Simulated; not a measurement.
A run: ZnGeP2 with a change (uniaxial strain ε_xx = +4.35 %); PBE/PAW, without spin-orbit coupling.

Input:

Input:
```yaml
crystal:
  lattice:
    - [-2.8695755645, 2.7499526253, 5.422202271]
    - [2.8695755645, -2.7499526253, 5.422202271]
    - [2.8695755645, 2.7499526253, -5.422202271]
  atoms:
    - { symbol: Zn, position: [0.75, 0.25, 0.5] }
    - { symbol: Zn, position: [0, 0, 0] }
    - { symbol: Ge, position: [0.25, 0.75, 0.5] }
    - { symbol: Ge, position: [0.5, 0.5, 0] }
    - { symbol: P, position: [0.1283806201, 0.125, 0.5033806201] }
    - { symbol: P, position: [0.6216193799, 0.625, 0.4966193799] }
    - { symbol: P, position: [0.375, 0.8716193799, 0.9966193799] }
    - { symbol: P, position: [0.875, 0.3783806201, 0.0033806201] }
basis: { ecutwfc: 420, ecutrho_ratio: 4, xc_grid: 2, fft_grid_basis: typed }
kpoints: { mp_grid: { grid: [9, 9, 9] } }
hamiltonian:
  xc: pbe
  dispersion: none
  pseudopotentials: { kind: paw }
scf: { occupations: { method: fermi_dirac, width: 0.05 }, convergence: { dr2_threshold: 0.0000000008 } }
relax: { f_tol: 0.005, max_steps: 50 }
output: { forces: true, stress: true }
checkpoint: { write: state.ck, write_every: 1000 }
```

Output (explanatory and most iteration lines left out):

```
Relaxation: its limit of steps is 50 (relax.max_steps)
Pseudopotential: Zn, paw, valence charge 12
Pseudopotential: Ge, paw, valence charge 14
Pseudopotential: P, paw, valence charge 5
Crystal: 8 atoms, lattice volume = 171.151 Å³
Basis set: ecut = 420 eV, 3343 PW (Γ), exchange–correlation on 90×90×90 points (8 copies of the dense FFT grid, shifted against one another)
Bands: 44, of which v1, the nominal top of the filled ones, is band 36 counted from 1 (35 counted from 0)
Symmetry: 4 space group operations
Space group: I212121 (ITA 24), of the structure as read, at distance tolerance 5.6e-5 Å
k-points: 125 of 729 (time reversal used)
Functional: x = pbe(κ = 0.804, μ = 0.2195149727645171), c = pbe(β = 0.06672455060314922)
SCF iter   1: F=—  HF=-18252.483479 eV  |F-HF|=—  |Δ(HF+E_count)|=         —  Δρ=6.74e-4  dr2=6.99e-4  ethr=1.77e-3  ⟨swp⟩=8.6  Hψ=26123  notcnv=0  defer=12
SCF iter   2: F=—  HF=-18252.480709 eV  |F-HF|=—  |Δ(HF+E_count)|=   2.77e-3  Δρ=4.24e-4  dr2=2.64e-4  ethr=9.71e-7  ⟨swp⟩=3.0  Hψ=12238  notcnv=0  defer=125
SCF 1 converged in 9 iterations: F = -18252.480834 eV  dr2 = 2.33e-10
relax step   1: F+E_penalty+E_count = -18252.48083447 eV  Δ(F+E_penalty+E_count) = +0.000e0 eV  max|allowed force component| = 2.017e-1 eV/Å  Δτ_max = 0.0000 Å  (9 SCF iters, accepted)
Crystal: 8 atoms, lattice volume = 171.151 Å³
SCF iter   1: F=—  HF=-18252.484772 eV  |F-HF|=—  |Δ(HF+E_count)|=         —  Δρ=9.49e-4  dr2=1.42e-3  ethr=1.87e-6  ⟨swp⟩=3.0  Hψ=20275  notcnv=0  defer=223
SCF iter   2: F=—  HF=-18252.484588 eV  |F-HF|=—  |Δ(HF+E_count)|=   1.84e-4  Δρ=5.18e-4  dr2=3.68e-4  ethr=1.87e-6  ⟨swp⟩=2.0  Hψ=6062  notcnv=0  defer=223
SCF 2 converged in 9 iterations: F = -18252.484572 eV  dr2 = 9.13e-11
relax step   2: F+E_penalty+E_count = -18252.48457154 eV  Δ(F+E_penalty+E_count) = -3.737e-3 eV  max|allowed force component| = 5.015e-2 eV/Å  Δτ_max = 0.0207 Å  (9 SCF iters, accepted)
Crystal: 8 atoms, lattice volume = 171.151 Å³
SCF iter   1: F=—  HF=-18252.484981 eV  |F-HF|=—  |Δ(HF+E_count)|=         —  Δρ=2.66e-4  dr2=1.04e-4  ethr=1.18e-6  ⟨swp⟩=3.0  Hψ=12001  notcnv=0  defer=224
SCF iter   2: F=—  HF=-18252.484967 eV  |F-HF|=—  |Δ(HF+E_count)|=   1.35e-5  Δρ=1.43e-4  dr2=3.18e-5  ethr=1.44e-7  ⟨swp⟩=2.0  Hψ=7335  notcnv=0  defer=224
SCF 3 converged in 8 iterations: F = -18252.484983 eV  dr2 = 1.84e-10
relax step   3: F+E_penalty+E_count = -18252.48498277 eV  Δ(F+E_penalty+E_count) = -4.112e-4 eV  max|allowed force component| = 9.345e-3 eV/Å  Δτ_max = 0.0050 Å  (8 SCF iters, accepted)
Crystal: 8 atoms, lattice volume = 171.151 Å³
SCF iter   1: F=—  HF=-18252.484973 eV  |F-HF|=—  |Δ(HF+E_count)|=         —  Δρ=4.99e-5  dr2=2.98e-6  ethr=6.11e-8  ⟨swp⟩=2.3  Hψ=10851  notcnv=0  defer=224
SCF iter   2: F=—  HF=-18252.484995 eV  |F-HF|=—  |Δ(HF+E_count)|=   2.17e-5  Δρ=2.57e-5  dr2=8.47e-7  ethr=4.13e-9  ⟨swp⟩=2.3  Hψ=8187  notcnv=0  defer=224
SCF 4 converged in 6 iterations: F = -18252.484995 eV  dr2 = 1.22e-10
relax step   4: F+E_penalty+E_count = -18252.48499473 eV  Δ(F+E_penalty+E_count) = -1.196e-5 eV  max|allowed force component| = 1.914e-3 eV/Å  Δτ_max = 0.0011 Å  (6 SCF iters, accepted)
SCF converged after 6 iterations
Free energy (F): -18252.484995 eV
Internal energy: -18252.484993 eV  (E = F + TS)
E sigma→0 (E₀):  -18252.484994 eV
Entropy (-TS):   -0.000001 eV (-0.000 meV/atom)
Fermi energy:    7.016424 eV
--- Forces (eV/Å), atoms counted from 1 ---
  atom   1  Zn     0.00000000     0.00000000     0.00065904
  atom   2  Zn     0.00000000     0.00000000    -0.00065904
  atom   3  Ge     0.00000000     0.00000000    -0.00191428
  atom   4  Ge     0.00000000     0.00000000     0.00191428
  atom   5  P      0.00000000    -0.00166310     0.00000000
  atom   6  P     -0.00000000     0.00166310     0.00000000
  atom   7  P     -0.00080060     0.00000000     0.00000000
  atom   8  P      0.00080060    -0.00000000     0.00000000
--- Stress (GPa, compression-positive) ---
       -4.883579       0.000000       0.000000
        0.000000      -1.831816       0.000000
        0.000000       0.000000      -1.898135
  P = ⅓ Tr σ = -2.8712 GPa (-28.712 kbar)
--- Relaxed structure (4 steps of the walk, 4 accepted, 0 SCFs on fresh bases) ---
  atoms:
    - { symbol: Zn, position: [0.7491677982761129, 0.24916779827611296, 0.49999999999999994] }
    - { symbol: Zn, position: [0.0008322017238870287, 0.0008322017238870287, 2.9517708393292963e-21] }
    - { symbol: Ge, position: [0.25054386426707675, 0.7505438642670768, 0.5] }
    - { symbol: Ge, position: [0.49945613573292336, 0.49945613573292336, 2.9517708393292963e-21] }
    - { symbol: P, position: [0.1281108807901975, 0.12500000000000006, 0.5031108807901974] }
    - { symbol: P, position: [0.6218891192098026, 0.625, 0.4968891192098026] }
    - { symbol: P, position: [0.3750000000000001, 0.8678285348384194, 0.9928285348384193] }
    - { symbol: P, position: [0.8749999999999999, 0.38217146516158074, 0.007171465161580792] }
```

No phonon test of stability was made. The cell was made from ZnGeP$_{2}$ in the chalcopyrite structure (space group I-42d, No. 122) by this change: uniaxial strain ε_xx = +4.35 %.
